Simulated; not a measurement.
Band offset of MgTe/CdSe (001) on MgTe by the potential line-up, from a (001) superlattice of 6 double layers of MgTe and 6 of CdSe (both in the zinc blende type), in-plane lattice that of MgTe; the first cation plane of CdSe is replaced by that of MgTe, so both interfaces are alike; the cell holds Mg7Te6Se6Cd5 (MgTe and CdSe held in this type, which need not be the stable form). The bulk edges of CdSe are those of a crystal stretched in plane to the lattice of MgTe and relaxed along [001], not of free CdSe. Offsets are the edge of CdSe less that of MgTe.

Values marked by level come from PBE (plane waves to 420 eV, PAW); HSE06 (plane waves to 420 eV, PAW). Geometries and values that name no level are of the first. Scalar-relativistic, without spin–orbit coupling; with elements this heavy it can move edges by tenths of an eV. Its k-point mesh 5×5×1, Fermi–Dirac width 0.01 eV. HSE06 ran on meshes of its own (4×4×3, 4×4×4); its edges and gaps are taken over the mesh and over extra points off it, mostly where PBE has its edges.

```
quantity (eV)                                          MgTe    CdSe
---------------------------------------------------  ------  ------
valence edge over the bulk's mean potential (HSE06)  -0.962  -0.190
conduction edge over the same (HSE06)                 2.208   0.924
```

In the superlattice the mean electrostatic potential energy in CdSe lies -0.595 eV against that in MgTe (PBE).

### Question
Work out the offsets and the type of alignment.

### Answer
Valence: -0.190 − (-0.962) + (-0.595) = +0.177 eV. Conduction: 0.924 − (2.208) + (-0.595) = -1.879 eV. At this level the junction is type I (straddling). The valence offset is small enough that spin–orbit coupling, left out here, could change its sign and so the type.
